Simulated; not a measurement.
Faces of rhombohedral Bi in 1x1 cells, as slabs relaxed from ideal cuts; for each face the lowest of the symmetric, stoichiometric cuts and spin starts that were computed. The slabs keep the symmetry of their cuts; real faces may buckle, or reconstruct in larger cells. No spin-orbit coupling, no Hubbard U. The ideal (0001) cut here splits Bi bilayers; on relaxing, the slab's six atomic layers pair up anew into three whole bilayers. Its unrelaxed γ is thus that of split bilayers, its relaxed γ that of the usual face between bilayers.

These are PBE with D3(BJ) dispersion (plane waves to 420 eV, PAW) values and carry that method's errors.

```json
[
 {"face": "(0001)", "cell area (Å²)": "17.79", "outermost plane spacing of the ideal cut (Å)": "2.24", "γ unrelaxed (J/m²)": "1.26", "γ relaxed (J/m²)": "…", "work function, top face (eV)": "4.03"},
 {"face": "(10-11)", "cell area (Å²)": "18.58", "outermost plane spacing of the ideal cut (Å)": "1.76", "γ unrelaxed (J/m²)": "0.70", "γ relaxed (J/m²)": "0.49", "work function, top face (eV)": "4.15"},
 {"face": "(11-20)", "cell area (Å²)": "30.50", "outermost plane spacing of the ideal cut (Å)": "2.27", "γ unrelaxed (J/m²)": "0.76", "γ relaxed (J/m²)": "0.57", "work function, top face (eV)": "4.03"}
]
```

Problem. Complete the blanks.

Solution. 
- (0001), γ relaxed (J/m²): 0.42
